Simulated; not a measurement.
Starting geometry of a relaxation of a model of amorphous tantalum oxide (Ta₁₆O₃₉), as a machine-learned potential (CHGNet) left it. It is a model cell: composition and starting density were chosen by hand, and all elements were melted together. Formal charges leave 2 electrons over.

```
CELL_PARAMETERS angstrom
      9.28766     0.00000     0.00000
      0.00000     9.28766     0.00000
      0.00000     0.00000     9.28766
ATOMIC_POSITIONS crystal
  Ta 0.63262 0.07803 0.66582
  Ta 0.77930 0.60003 0.20312
  Ta 0.37226 0.52398 0.39255
  Ta 0.04448 0.67203 0.42509
  Ta 0.26213 0.92956 0.43842
  Ta 0.12078 0.28770 0.57226
  Ta 0.28302 0.01796 0.81660
  Ta 0.99470 0.74982 0.82192
  Ta 0.43933 0.25713 0.09109
  Ta 0.82782 0.03063 0.01381
  Ta 0.17300 0.56786 0.12643
  Ta 0.04427 0.34312 0.90828
  Ta 0.55418 0.78093 0.89776
  Ta 0.68997 0.49067 0.86157
  Ta 0.74304 0.39211 0.47283
  Ta 0.63968 0.96408 0.28988
  O  0.56827 0.34714 0.96156
  O  0.97963 0.65408 0.18102
  O  0.11884 0.63027 0.92939
  O  0.27228 0.70175 0.45600
  O  0.28320 0.40747 0.54198
  O  0.36499 0.84843 0.91631
  O  0.13310 0.49841 0.32725
  O  0.18771 0.12337 0.46402
  O  0.80284 0.67816 0.81508
  O  0.63897 0.92317 0.03441
  O  0.98544 0.16685 0.98749
  O  0.62829 0.23178 0.51570
  O  0.37738 0.36639 0.25325
  O  0.34506 0.63948 0.18941
  O  0.81998 0.04856 0.21722
  O  0.32004 0.92271 0.62920
  O  0.85253 0.59145 0.42554
  O  0.55997 0.52388 0.45576
  O  0.09657 0.92936 0.79888
  O  0.87580 0.44167 0.97911
  O  0.65311 0.62803 0.04145
  O  0.60508 0.87800 0.73043
  O  0.93471 0.30333 0.47893
  O  0.56131 0.14455 0.19502
  O  0.92549 0.86235 0.99483
  O  0.74212 0.42463 0.68055
  O  0.73254 0.41044 0.25625
  O  0.68298 0.76368 0.27863
  O  0.45455 0.13110 0.74231
  O  0.16624 0.19917 0.75984
  O  0.52016 0.59600 0.80688
  O  0.76196 0.11154 0.81814
  O  0.21355 0.38762 0.02649
  O  0.68573 0.97531 0.48372
  O  0.07075 0.86542 0.36552
  O  0.42566 0.94090 0.32366
  O  0.03788 0.69953 0.62496
  O  0.31919 0.11908 0.00174
  O  0.03138 0.42010 0.72166
```

Method: PBE, scalar-relativistic without spin-orbit coupling (plane waves to 420 eV, PAW). Sampling: the zone centre alone; Fermi-Dirac width 0.02 eV; no spin polarisation. The cell may change its shape at fixed volume.

Neighbours within Ta-Ta 3.12 Å, Ta-O 2.54 Å, O-O 1.58 Å count as bonded. Two cations that share two anions don't count as bonded, nor two that share one unless they lie closer than Ta-Ta 3.04 Å.

**Question.** What does the relaxation do?

**Answer.** The energy falls by 53 meV/atom in 72 steps, and the largest force component goes from 0.89 to 0.019 eV/Å. The calculation finished and met its thresholds. Stress components of up to 2.6 GPa stay. Mean coordination at one set of cut-offs (metal atoms count anions alone where O, N, F or Cl are present): Ta 5.38 to 5.75, O 2.21 to 2.36. A later run seeded with moments lost them.

**Question.** How do the atoms move (Å, apart from the cell's own change and a common shift)?

**Answer.** 
| atom | dx | dy | dz |
|---|---|---|---|
| O22 | 0.91 | 1.01 | -0.89 |
| O55 | 1.30 | -0.33 | 0.56 |
| O50 | -1.32 | 0.30 | -0.29 |
| O35 | 0.55 | -0.50 | 0.96 |
| O41 | -0.56 | 0.39 | -0.92 |
| O38 | 0.86 | 0.27 | -0.61 |
| Ta13 | 0.80 | 0.41 | -0.45 |
| O43 | 0.87 | -0.10 | 0.39 |
| O39 | 0.57 | 0.31 | 0.70 |
| O52 | -0.54 | -0.11 | -0.74 |
| O45 | -0.58 | 0.30 | -0.63 |
| O37 | 0.31 | -0.66 | 0.48 |
| O46 | -0.65 | -0.53 | -0.07 |
| O28 | 0.76 | -0.20 | 0.29 |
| Ta6 | 0.74 | -0.07 | 0.25 |
| O47 | 0.16 | 0.64 | 0.38 |
| O40 | -0.05 | -0.12 | -0.74 |
| O36 | 0.00 | -0.43 | -0.61 |
| O48 | -0.70 | 0.12 | 0.18 |
| Ta2 | -0.10 | -0.13 | 0.65 |
| O54 | -0.43 | 0.33 | -0.32 |
| O49 | -0.36 | -0.14 | 0.47 |
| Ta15 | 0.49 | -0.02 | 0.34 |
| Ta16 | -0.47 | -0.26 | -0.21 |
| O33 | 0.07 | -0.01 | 0.56 |
| Ta10 | -0.49 | 0.24 | 0.01 |
| O17 | -0.44 | 0.28 | -0.16 |
| Ta12 | 0.14 | -0.50 | 0.13 |
| O32 | -0.52 | -0.02 | -0.09 |
| O31 | -0.35 | -0.37 | 0.03 |
| O27 | -0.33 | -0.18 | 0.29 |
| O42 | -0.42 | 0.22 | 0.06 |
| O34 | 0.25 | -0.10 | -0.39 |
| O44 | -0.27 | -0.01 | 0.38 |
| O26 | -0.15 | -0.42 | 0.08 |
| O21 | 0.42 | 0.04 | -0.13 |
| Ta9 | -0.26 | 0.11 | -0.20 |
| O30 | -0.01 | -0.27 | -0.21 |
| O18 | -0.18 | 0.14 | 0.23 |
| Ta1 | -0.27 | 0.04 | -0.16 |
| O53 | 0.20 | 0.18 | 0.14 |
| Ta5 | -0.19 | 0.12 | -0.18 |
| Ta14 | -0.10 | 0.12 | 0.23 |
| O29 | 0.26 | -0.06 | -0.06 |
| O25 | 0.11 | -0.13 | 0.19 |
| O24 | 0.13 | 0.09 | -0.19 |
| O19 | -0.15 | -0.16 | 0.10 |
| Ta3 | 0.10 | 0.06 | -0.19 |
| O20 | 0.16 | 0.03 | -0.16 |
| Ta7 | -0.19 | -0.06 | -0.10 |
| Ta11 | -0.20 | 0.00 | 0.11 |
| O51 | -0.14 | 0.06 | 0.15 |
| O23 | 0.06 | 0.03 | 0.20 |
| Ta8 | 0.16 | 0.01 | 0.10 |
| Ta4 | 0.04 | 0.04 | 0.05 |
